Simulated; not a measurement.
## Energy of TiSi2 (space group No. 225) less that of TiSi2 (space group No. 70), by level of theory

The No. 225 phase is a hypothetical fluorite-type cell. No measured value is used here.

| level (code) | value (meV/atom) |
|---|---|
| PBE | 705 |
| PBEsol | (withheld) |
| PBE-D3(BJ) | 808 |

**Question.** What belongs in the gaps?

**Answer.** 
- PBEsol, value (meV/atom): 762

Each level is taken at its own relaxed cell. The program's density-functional and Hartree–Fock values are scalar-relativistic unless marked +SOC, with PAW data made under PBE.
